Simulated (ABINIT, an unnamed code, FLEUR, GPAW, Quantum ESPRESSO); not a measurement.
# Hf₂HC (R-3m, 4 atoms in the cell) computed with different codes at matched settings

Self-consistent single point.

```yaml
crystal:
  lattice:
    - [1.67971, 0.96978, 5.28561]
    - [-1.67971, 0.96978, 5.28561]
    - [0.00000, -1.93956, 5.28561]
  atoms:
    - { symbol: Hf, position: [0.75545, 0.75545, 0.75545] }
    - { symbol: Hf, position: [0.24455, 0.24455, 0.24455] }
    - { symbol: H, position: [0.00000, 0.00000, 0.00000] }
    - { symbol: C, position: [0.50000, 0.50000, 0.50000] }
```

All programs got the same cell, k-point mesh and kind of occupations (in the unnamed code's words: kpoints.mp_grid.grid = 11 11 11; scf.occupations.method = gaussian; scf.occupations.width = 0.272 eV); potentials, basis and cutoffs are each program's usual ones.

```
code                                                                                       model  pressure (GPa)  largest force (eV/Å)           cutoff
----------------  ------------------------------------------------------------------------------  --------------  --------------------  ---------------
Quantum ESPRESSO                            PBEsol, GBRV 1.5 ultrasoft (PBESOL) pseudopotentials          -13.37                 0.555            40 Ry
GPAW                                       PBEsol, GPAW PAW datasets PBEsol (made by gpaw-setup)               –                 0.499           950 eV
ABINIT            PBEsol, norm-conserving pseudopotentials (PseudoDojo nc-sr-04 PBEsol standard)          -12.77                 0.566            41 Ha
FLEUR                            PBEsol, all-electron FLAPW (FLEUR), scalar-relativistic valence               –                 0.551  Kmax 4.1 1/bohr
unnamed                                                          PBEsol, PAW files made with PBE          -12.98                 0.546           420 eV
```

A dash marks a value that a program does not give, or that is left out as unsure.

The spread over the programs that give each value: pressure within 0.60 GPa; largest force within 0.067 eV/Å.

The starting cell comes from a database of computed structures (which also holds hypothetical and non-ambient phases and stackings), without a prior relaxation at this level. Its lattice was rescaled by a random factor within 2.5 % of one. On the unnamed code's run: Spin-orbit coupling is off. In the base run, with a pressure of about -13 GPa the cell is away from its equilibrium volume at this level.

Why do the programs differ, and what cannot be compared?

Differences of this kind can come from the potentials, where these differ, and from what each basis and cutoff leave unconverged. The valence holds different numbers of electrons (Quantum ESPRESSO 29, GPAW 29, ABINIT 29, FLEUR 57, the unnamed code 57). The zero of total energies and Fermi levels follows the potentials and each program's conventions, so they are not compared here. FLEUR treats all electrons, but the usual bases taken here (sphere radii, linearisation, local orbitals, empty states) were not tested for convergence, so the values are no reference for the others. The unnamed code's pressure is given at a fixed set of plane waves, as the other plane-wave codes print theirs; with its correction for the finite basis it is -12.85 GPa. The pressure of GPAW is left out: its cutoff lies under the one at which its stress was checked.

Left out of this page: Elk (not drawn, or without a comparable value).

Keys are those of the unnamed code.
